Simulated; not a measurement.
Consider YN in the rock salt structure (space group Fm-3m, No. 225; a = 4.906 Å). Axes: x, y, z lie along the cube axes.

Computed with plane-wave PAW DFT at the PBE level (unnamed code 420 eV), scalar-relativistic without spin-orbit coupling, earlier PAW set.

It is then changed as follows: tensor shear ε_xy = −2.58 % (engineering shear γ = -0.0516), atoms relaxed at fixed cell.

Task: Predict the stress tensor and what it implies for the stiffness.

Result: Stress of the strained cell less that of the base (GPa, compression positive):
```
   0.16    6.40    0.00
   6.40    0.16    0.00
   0.00    0.00   -0.24
```

Then −Δσ/γ with γ = 2ε = -0.0516 gives secant stiffness values (nonlinear terms included at this strain): C66 ≈ 124 GPa.

As a check, the harmonic strain energy −½ V₀ Δσ:ε is 15 meV/atom; the computed energy rise is 15 meV/atom.

Stability against distortions was not tested.
